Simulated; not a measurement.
Electronic density of states of amorphous silicon (Si$_{64}$), density 2.34 g/cm³, on a 2×2×2 Γ-centred mesh with a Gaussian width of 0.1 eV; energies count from the Fermi level. Cell and mesh are small, so fine structure isn't converged. Method: PBE, scalar-relativistic without spin-orbit coupling (plane waves to 420 eV, PAW). Sampling: a 2×2×2 Γ-centred mesh; Fermi-Dirac width 0.05 eV; no spin polarisation. The levels at the Fermi energy are partly filled. A closed spacing in one fast-quenched cell at PBE doesn't show the material to be a metal.

It comes from a melt-quench run on a machine-learned potential (CHGNet), relaxed afterwards by DFT. The hot cell started wider than the set density and was brought back towards it in steps. It is the lowest in DFT energy of 2 quenches. It is a model cell: composition and starting density were chosen by hand, and all elements were melted together. No dispersion term was used. A short ab initio anneal came between quench and relaxation. Its density started from a set value of 2.34 and ended at 2.34 g/cm³. Cooling (nominally 120 K/ps over its main leg) ran many orders faster than in experiment, which tends to leave more defects and strain. A cell of this size samples the disorder only roughly. The volume was held where the preparation left it, at a PBE pressure of 1.9 GPa. Stress components on the final sampling reach 3.0 GPa. On a 2×2×2 Γ-centred mesh force components of up to 0.20 eV/Å stay, since the relaxation ran on one k-point at (1/4, 1/4, 1/4).

```
E - EF (eV)  states/(eV atom)
-----------  ----------------
-12.00                   0.11
-11.90                   0.12
-11.80                   0.13
-11.70                   0.13
-11.60                   0.12
-11.50                   0.14
-11.40                   0.14
-11.30                   0.18
-11.20                   0.24
-11.10                   0.26
-11.00                   0.27
-10.90                   0.25
-10.80                   0.21
-10.70                   0.18
-10.60                   0.18
-10.50                   0.17
-10.40                   0.19
-10.30                   0.22
-10.20                   0.27
-10.10                   0.33
-10.00                   0.37
-9.90                    0.31
-9.80                    0.32
-9.70                    0.31
-9.60                    0.28
-9.50                    0.27
-9.40                    0.20
-9.30                    0.22
-9.20                    0.30
-9.10                    0.31
-9.00                    0.28
-8.90                    0.26
-8.80                    0.26
-8.70                    0.31
-8.60                    0.25
-8.50                    0.25
-8.40                    0.26
-8.30                    0.27
-8.20                    0.31
-8.10                    0.30
-8.00                    0.24
-7.90                    0.22
-7.80                    0.24
-7.70                    0.23
-7.60                    0.26
-7.50                    0.29
-7.40                    0.24
-7.30                    0.23
-7.20                    0.21
-7.10                    0.27
-7.00                    0.33
-6.90                    0.31
-6.80                    0.26
-6.70                    0.24
-6.60                    0.27
-6.50                    0.29
-6.40                    0.30
-6.30                    0.26
-6.20                    0.23
-6.10                    0.29
-6.00                    0.30
-5.90                    0.30
-5.80                    0.28
-5.70                    0.29
-5.60                    0.30
-5.50                    0.27
-5.40                    0.26
-5.30                    0.24
-5.20                    0.23
-5.10                    0.27
-5.00                    0.33
-4.90                    0.36
-4.80                    0.32
-4.70                    0.31
-4.60                    0.31
-4.50                    0.37
-4.40                    0.37
-4.30                    0.39
-4.20                    0.36
-4.10                    0.45
-4.00                    0.50
-3.90                    0.42
-3.80                    0.44
-3.70                    0.48
-3.60                    0.45
-3.50                    0.46
-3.40                    0.51
-3.30                    0.50
-3.20                    0.49
-3.10                    0.53
-3.00                    0.52
-2.90                    0.52
-2.80                    0.54
-2.70                    0.52
-2.60                    0.52
-2.50                    0.57
-2.40                    0.59
-2.30                    0.61
-2.20                    0.56
-2.10                    0.54
-2.00                    0.62
-1.90                    0.65
-1.80                    0.56
-1.70                    0.49
-1.60                    0.50
-1.50                    0.53
-1.40                    0.50
-1.30                    0.47
-1.20                    0.42
-1.10                    0.45
-1.00                    0.39
-0.90                    0.36
-0.80                    0.38
-0.70                    0.34
-0.60                    0.30
-0.50                    0.31
-0.40                    0.30
-0.30                    0.24
-0.20                    0.18
-0.10                    0.13
0.00                     0.12
0.10                     0.12
0.20                     0.13
0.30                     0.18
0.40                     0.23
0.50                     0.20
0.60                     0.21
0.70                     0.25
0.80                     0.30
0.90                     0.35
1.00                     0.38
1.10                     0.46
1.20                     0.50
1.30                     0.48
1.40                     0.48
1.50                     0.53
1.60                     0.51
```
